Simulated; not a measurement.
**Pd: point defects**

The parent structure is a 12-atom supercell of Pd in the fcc (Cu type) structure (space group Fm-3m, No. 225; a = 3.908 Å) at its relaxed geometry.

One neutral defect a cell, atoms relaxed at fixed cell.

The values are results of r2SCAN (PAW; 500 eV plane waves; spin-orbit coupling left out), not measurements.

| case | largest displacement of a host atom from its site in the perfect cell | pressure |
|---|---|---|
| perfect supercell | – | 0.1 GPa |
| Se on a Pd site (arrangement B) | 0.17 Å | 3.6 GPa |
| Se on a Pd site (arrangement A) | 0.16 Å | 3.5 GPa |
| Ni on a Pd site | 0.04 Å | -2.5 GPa |

Other magnetic orders, which the real material may have, were not ruled out. The cell is small, so the values are those of an ordered compound at a high defect concentration; dilute-limit values will differ. Spin-polarised in the final run: Ni on a Pd site; the other runs are not. Pd has a high density of states at the Fermi level and may be magnetic at this level.
